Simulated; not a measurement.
Take Bi₂Se₃ in the Bi2Te3 type structure (space group R-3m, No. 166; a = 4.1443 Å, c = 28.4480 Å (hexagonal axes)) as the base.

The other end (x = 1) is Bi2Te3 (space group R-3m, No. 166): 33.65 Å³/atom, gap 0.26 eV.

All numbers come from PBE-D3(BJ)/PAW, no spin-orbit coupling.

Base values:

The shortest interatomic distance comes out as 286.3 pm.

Perturbation: Te replaces 50.0 % of the Se, ordered in a cell of 10 atoms (starting symmetry P2/m) and fully relaxed.

Starting cell:

```yaml
crystal:
  lattice:
    - [-2.13676, 3.70097, 0.00000]
    - [-6.41027, -3.70097, 0.00000]
    - [2.13676, 1.23366, 9.77829]
  atoms:
    - { symbol: Bi, position: [0.00000, 0.40087, 0.20262] }
    - { symbol: Bi, position: [0.50000, 0.90087, 0.20262] }
    - { symbol: Bi, position: [0.00000, 0.59913, 0.79738] }
    - { symbol: Bi, position: [0.50000, 0.09913, 0.79738] }
    - { symbol: Te, position: [0.00000, 0.00000, 0.00000] }
    - { symbol: Se, position: [0.50000, 0.50000, 0.00000] }
    - { symbol: Se, position: [0.00000, 0.21052, 0.63157] }
    - { symbol: Te, position: [0.50000, 0.71052, 0.63157] }
    - { symbol: Se, position: [0.00000, 0.78948, 0.36843] }
    - { symbol: Te, position: [0.50000, 0.28948, 0.36843] }
```

### Question
Predict the new shortest interatomic distance.

### Answer
The shortest interatomic distance goes up by 1.6 pm, from 286.3 pm to 287.9 pm.

Each cell is one ordered arrangement of few atoms, which overstates ordering effects compared with a random alloy. With Bi and Te present, leaving out spin-orbit coupling can change the band edges. No phonon test of stability was made. The zero or small gap of Bi4Te3Se3, Bi2Se3 and Bi2Te3 can change with the level of theory.
